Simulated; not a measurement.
# How far PBE and r2SCAN part for BaTiO3, biaxial strain +2.83 %, plane normal [110], relaxed out of plane

Base system: BaTiO3 in the cubic perovskite structure (space group Pm-3m, No. 221; a = 4.019 Å). Axes: x, y, z lie along the cube axes.

(Cell as relaxed with PBE.)

Levels (PAW, earlier PAW set): PBE (420 eV, spin-orbit coupling left out); r2SCAN (500 eV, scalar-relativistic without spin-orbit coupling).

Each level relaxes its own structure.

```csv
base,PBE,r2SCAN
volume per atom,12.99 Å³,12.75 Å³
lattice parameter a,4.019 Å,3.994 Å
band gap,1.79 eV,2.18 eV
```

It is then changed as follows: biaxial strain +2.83 %, plane normal [110], relaxed out of plane (Cartesian); in-plane vectors clamped, the third vector and the atoms free.

| quantity | PBE | r2SCAN |
|---|---|---|
| out-of-plane strain | -1.51 % | … |
| band gap | 1.56 eV | … |
| energy relative to the base (free energy F) | +21 meV/atom | … |
| smallest direct gap | 1.63 eV | … |

What does r2SCAN give?


- out-of-plane strain, r2SCAN: -1.50 %
- band gap, r2SCAN: 1.93 eV
- energy relative to the base (free energy F), r2SCAN: +23 meV/atom
- smallest direct gap, r2SCAN: 1.98 eV

PBE's band gap lies 0.37 eV below r2SCAN's; PBE's energy relative to the base lies 2.0 meV/atom below r2SCAN's; PBE's smallest direct gap lies 0.356 eV below r2SCAN's. Neither level is exact; r2SCAN is the comparison here, not a measurement.

Whether these cells are dynamically stable was not tested. All final runs are without spin polarisation. Many cubic perovskites are stable only at high temperature; tilts and polar distortions were not tested. This is not the structure that BaTiO3 has at room temperature and ambient pressure.
